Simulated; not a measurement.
This concerns the formation energy of the neutral V_Sn in SnS (Pnma). Reaction: 16 SnS (Pnma) → cell A + Sn (white tin).

Cell A: a supercell of 32 sites of SnS (Pnma) with one empty Sn site amid 3 S; atoms over 4.5 Å from these centres sit 0.10 Å off their sites on average, so the host itself has distorted; spin state with PBE: run without spin, k-point mesh 2×3×3.
```xyz
31
Lattice="11.1468 0.0000 0.0000 0.0000 7.9944 0.0000 0.0000 0.0000 8.5345" Properties=species:S:1:pos:R:3 pbc="T T T"
Sn     6.8543     1.0078     1.6498
Sn     9.7603     2.9979     3.7929
Sn     1.4005     1.0966     0.5839
S      3.9857     0.8185    -0.1331
S      7.1854     2.9979     4.1435
S      2.0618     2.9979     2.2372
S      9.4899     1.0065     2.0229
Sn     6.9627     1.0155     5.9532
Sn     4.2784     2.9979     6.7415
Sn     9.8438     2.9979     8.0669
Sn     1.3234     1.0815     4.6327
S      3.9865     0.7528     4.7148
S      7.2202     2.9979     8.4262
S      1.6555     2.9979     6.4735
S      9.5594     1.0001     6.3023
Sn     6.8543     4.9880     1.6498
Sn     4.2987     6.9951     2.7005
Sn     9.8131     6.9951     3.7835
Sn     1.4005     4.8992     0.5839
S      3.9857     5.1773    -0.1331
S      7.2286     6.9951     4.1693
S      1.6962     6.9951     2.2705
S      9.4899     4.9894     2.0229
Sn     6.9627     4.9803     5.9532
Sn     3.7002     6.9951     6.6384
Sn     9.8102     6.9951     8.1290
Sn     1.3234     4.9144     4.6327
S      3.9865     5.2430     4.7148
S      7.1864     6.9951     8.4243
S      1.2673     6.9951     6.4118
S      9.5594     4.9957     6.3023
```

Reference: Sn (white tin, I4₁/amd), 2 atoms in the cell, k-point mesh 22×22×22 on the run's own vectors. Conventional cell: a = b = 5.863 Å, c = 3.168 Å, α = β = γ = 90.00°.

Reference: SnS (Pnma), 32 atoms in the cell, the relaxed perfect crystal repeated, atoms not moved again, k-point mesh 2×3×3 on the run's own vectors.

Plane-wave PAW calculations with the program, its default PAW set, cutoff 420 eV. The structures are at rest with PBE+D3(BJ), within the held lattices; other levels are single points on them. HSE06 runs on coarser k-point meshes, mended by the PBE difference between the two meshes. Some cells are metallic or hold partly filled levels, where a hybrid on a coarse mesh is less sure. Neutral cells; Fermi-Dirac smearing of at most 0.10 eV in the solids, energies taken to zero width. The lattices are those relaxed with PBE+D3(BJ), so at other levels the solids can be strained, which adds to the spread. Larger cells are relaxed from a start prepared with the learned potential CHGNet, on a coarser mesh till forces fall under 0.03 eV/Å, which some starts already meet. A dispersion term (D3(BJ), or D4 for r2SCAN) was computed beside these levels and is taken off wherever the name lacks it. Nuclei at rest; no vibrational terms. The structures are the rest points that the relaxations reached, not proven lowest. Spin-orbit coupling is left out. Values are for these cell sizes. Mesh and cell size may move defect energies by 0.1 eV or more. The value holds for the reservoirs listed; other chemical potentials shift it. The host distorts throughout a defect's cell, so the value holds the energy of that distortion too. Cell A has symmetry Pm within 0.02 Å and got no random move, so less symmetric positions, which may lie lower, weren't tried.

Task: Estimate the value that PBE+D3(BJ) returns for this input.

Result: 1.94 eV, for 16 SnS (Pnma) → cell A + Sn (white tin).

Task: How does the value move from PBE+D3(BJ) to HSE06 without a dispersion term? (Both the functional and the dispersion term change.)

Result: 
```
Functional  value (eV)  less PBE+D3(BJ)
----------  ----------  ---------------
HSE06             1.59            -0.35
```

The levels shown span 0.35 eV, from HSE06 (1.59) to PBE+D3(BJ) (1.94).
